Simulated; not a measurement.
Structure of amorphous Ti30O57 (periodic cell):

```
Ti10O19
1.0
    9.94992    -0.08411     0.11476
   -0.08393    10.13157    -0.15621
    0.11472    -0.15659    10.15205
Ti O
30 57
Cartesian
  2.05687   4.99061   8.09440
  2.43007   9.54183   6.87054
  4.79661   7.31994   2.99634
  2.50621   7.02976   5.26343
  4.62147   4.79787   5.63459
  4.36302   2.44690   1.43493
  5.15329   9.72007   5.28042
  9.85576   0.83511   8.13400
  0.11670   4.33482   5.06820
  3.70113  -0.09039   9.95269
  2.47908   5.25806   2.69691
  1.25717   2.94748   0.48202
  6.85445   3.92029   0.47651
  6.34016   2.42585   3.71028
  7.33773   5.71563   4.99370
  8.91768   8.55958   4.09294
  1.67125   9.19880   2.50856
  6.92956   6.59420  10.08643
  4.64499   2.57697   8.13358
  7.67846   2.08154   6.37791
  9.15351   4.43117   8.11183
  5.34791   7.42785   7.65108
  8.88373   1.11537   1.27511
  3.05869   1.99492   4.74353
  7.98735   8.61198   7.16504
  6.48898   9.69825   1.74898
  3.74812   7.33145   0.01329
  0.62830   7.68020   9.03600
  9.31419   6.29259   2.07853
  0.31477   1.54355   3.60570
  6.24906   6.65126   3.84741
  6.30089   2.78746   7.36571
  2.76971   1.73459   0.42327
  5.23225   6.11608   9.36770
  6.17543   8.97309   6.66331
  5.93490   3.49673   2.08333
  2.90915   7.93554   3.65745
  0.23898   0.08685   2.05063
  3.92438   8.22035   6.30246
  7.62895   9.91519   0.38880
  3.93394   3.10862   6.10514
  8.79371   5.43520   3.83440
  6.36147   1.10987   5.24361
  3.66683   6.32702   1.68872
  5.68459   7.84061   1.26482
  6.31519   4.05200   4.78131
  4.11107   0.86404   8.29193
  3.14798   5.75007   6.65140
  5.20239   9.14390   3.54407
  2.86372   3.69757   1.84100
  8.20265   0.40322   7.14468
  1.41581   5.63652   4.44248
  9.53973   0.02388   4.76089
  5.84206   5.96643   6.48364
  0.87085   5.45672   1.75459
  2.11534   9.15728   8.64405
  0.34204   7.81704   3.00672
  7.62139   5.66161   1.32532
  2.72164   8.90063   1.01368
  8.03169   2.69191   0.46292
  7.71542   8.64901   2.81502
  1.38679   8.26633   6.01982
  3.94289   5.64963   4.13303
  4.93663   0.59627   1.13340
  0.73688   4.04651   9.35774
  7.20768   7.59215   8.50676
  3.25199   3.78487   8.58450
  4.65936   8.59580   9.09004
  7.66203   4.90402   9.09752
  9.02505   2.55647   7.78593
  0.23899   2.66010   1.99422
  9.53447   8.98116   8.25490
  0.15817   6.26906   8.03016
  2.34947   6.56504   9.28081
  3.62351   0.45975   5.72532
  2.12142   0.63846   3.61452
  9.50607   7.42061   0.47137
  1.47887   2.97686   4.41536
  8.50951   4.76618   6.33933
  1.32867   0.91007   6.94204
  0.93355   4.24674   6.72199
  8.29807   7.58875   5.63666
  5.33553   2.93378   9.90981
  0.34993   1.32365   9.77896
  4.42636   2.11798   3.47759
  8.91406   2.61735   4.84076
  7.39669   1.20566   2.67440
```

Method: PBE, scalar-relativistic without spin-orbit coupling (plane waves to 420 eV, PAW). Neutral PBE cell, which sets geometry, pressure and energy: sampling: a 2×2×2 Γ-centred mesh; Fermi-Dirac width 0.01 eV; collinear spin, started from moments on atoms. The usual formal charges leave 6 electrons over, so the level spacing at the Fermi energy parts defect or band states and needn't be the band gap. In the spin-polarised cell the level spacing at the Fermi energy can part levels of unlike spin.

The cell was made by melting and quenching with the CHGNet potential and then relaxed with DFT. O atoms were pushed apart under 1.9 Å during the dynamics, to hinder bonds among them. The hot cell started wider than the set density and was brought back towards it in steps. It is the lowest in DFT energy of 4 quenches. It is a model cell: composition and starting density were chosen by hand, and all elements were melted together. No dispersion term was used. Its density started from a set value of 3.84 and ended at 3.81 g/cm³. The simulated quench (nominally 240 K/ps over its main leg) is rapid and tends to freeze in more defects than a deposited or slowly cooled glass has. Values belong to this one cell and scatter from quench to quench. Volume and shape were free in the relaxation.

Question: Give the pressure, the energy against reference phases and the spacing of the highest filled and lowest empty levels.

Answer: 
| Item | Value |
|---|---|
| Pressure on a 2×2×2 Γ-centred mesh | 0.03 GPa |
| Largest force and stress component on that mesh (the relaxation ran on the zone centre alone) | 0.18 eV/Å and 0.1 GPa |
| Energy relative to anatase TiO2 + Ti2O3 (R-3c) (lowest mix at this level among the phases computed, not always the ambient ones) | 0.115 eV/atom |
| Level spacing at the Fermi energy on a 2×2×2 Γ-centred mesh (PBE) | within the smearing (under twice its width) |
| Net moment | 2.00 μB (unpaired spins of both signs, a broken-symmetry state) |

Question: At PBE and the zone centre, how localised are the states just below and above the Fermi level (participation number: the atoms over which a state spreads)?

Answer: The highest filled state is spread over 26.0 atoms' worth, largest on Ti29, with weights by element (charge in smoothed Voronoi cells) Ti 0.81, O 0.19. The lowest empty state is spread over 20.7 atoms' worth, largest on Ti11, with weights by element (charge in smoothed Voronoi cells) Ti 0.82, O 0.18.

The spare electrons fill defect levels or the bottom of the conduction band, and the levels at the Fermi energy are partly filled.

Cut-offs for bonds: Ti-Ti 3.12 Å, Ti-O 2.54 Å, O-O 1.58 Å. Two cations that share two anions don't count as bonded, nor two that share one unless they lie closer than Ti-Ti 3.04 Å.

A PBE run started with 1 μB on atoms that lack a bond or may hold spare charge kept moments and lay lower, so the cell was relaxed again with them.
